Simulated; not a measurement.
# Step by step: adsorption energy of C2H4 on slab B, per molecule

This concerns the adsorption energy of C2H4 on slab B, per molecule. Reaction: cell B + C2H4 (gas) → cell A. The sign is products less reactants.

A: a slab of Au (fcc, Fm-3m) cut along (111), 42 atoms, hexagonal cell of 8.70 Å (65.6 Å²), symmetry P1 within 0.02 Å, 9.9 Å thick under 16 Å of vacuum, in-plane vectors held at the crystal's; planes from bottom to top: Au9 × 4 | C2H4, its two faces unlike (dipole correction applied); added, foreign or displaced atoms, above the top plane: C2H4 held weakly through its π electrons, its nearest contact C···Au 2.71 Å; against B it holds C2H4 more, on a cell with nine atoms a plane. Spin state of A with PBE: run without spin.

B: a slab of Au (fcc, Fm-3m) cut along (111), 36 atoms, hexagonal cell of 8.70 Å (65.6 Å²), symmetry P-3m1 within 0.02 Å, 7.1 Å thick under 16 Å of vacuum, in-plane vectors held at the crystal's; planes from bottom to top: Au9 × 4; all atoms within 0.5 Å of the crystal's sites, so no reconstruction; spin state with PBE: run without spin.

Setting: static, neutral cells (PAW) whose structures rest at the PBE+D3(BJ) level. The program runs with its default PAW set. Other levels take these structures. The lattices are those relaxed with PBE+D3(BJ), so at other levels the solids can be strained, which adds to the spread. Larger cells are relaxed from a start prepared with the learned potential CHGNet, on a coarser mesh till forces fall under 0.03 eV/Å, which some starts already meet. A dispersion term (D3(BJ), or D4 for r2SCAN) was computed beside these levels and is taken off wherever the name lacks it. The PAW files were made for PBE and serve at the other functionals too. Space groups of crystals are read within 0.01 Å. The runs are scalar-relativistic, without spin-orbit coupling. The added species is bound only weakly, so the value hangs on the functional and on the treatment of dispersion, which both levels below leave out. A positive value means that the molecule is unbound at this fixed PBE+D3(BJ) structure, not at every height.

Total energies of the cells in eV, at zero smearing width. They compare only within one column; the weights balance every element.

```
cell                       atoms  weight         r2SCAN           RPBE
-------------------------  -----  ------  -------------  -------------
A: Au(111) slab with C2H4     42      +1  -474446.23976  -474448.93497
B: Au(111) slab               36      −1  -473879.01039  -473880.46227
C2H4 (gas)                     6      −1     -566.97788     -568.71344
```

r2SCAN: (-474446.23976) − (-473879.01039) − (-566.97788) = -0.251 eV.

RPBE: (-474448.93497) − (-473880.46227) − (-568.71344) = 0.241 eV.

What follows from the r2SCAN value: Per mole of the reaction as written, -0.251 eV × 96.485 = -24.2 kJ.

If desorption has no barrier beyond this energy and an assumed prefactor of 10^13 s⁻¹, the residence time 10^-13 s × exp(0.25 eV/k_BT) is 1.6×10^-9 s at 300 K and 1.3×10^-11 s at 600 K.
